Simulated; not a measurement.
Here is the system:

```
CsSnBr3
1.0
    5.82887     0.00000     0.00000
    0.00000     5.82887     0.00000
    0.00000     0.00000     5.82887
Cs Sn Br
1 1 3
Cartesian
  0.00000   0.00000   0.00000
  2.91444   2.91444   2.91444
  2.91444   0.00000   2.91444
  0.00000   2.91444   2.91444
  2.91444   2.91444   0.00000
```

All values below come from r2SCAN with spin-orbit coupling, rigid bands (plane waves, PAW). Geometry: cell and atoms relaxed with r2SCAN.

Problem. What conductivity effective mass do dilute electrons have at 300 K?

Solution. 0.127 mₑ.

Problem. And the band gap?

Solution. 0.29 eV at this level; semilocal functionals usually fall short of the measured gap.

Rigid bands, one relaxation time for all states, no polarons.

CsSnBr3 (Pm-3m): a high-temperature phase held by its symmetry.
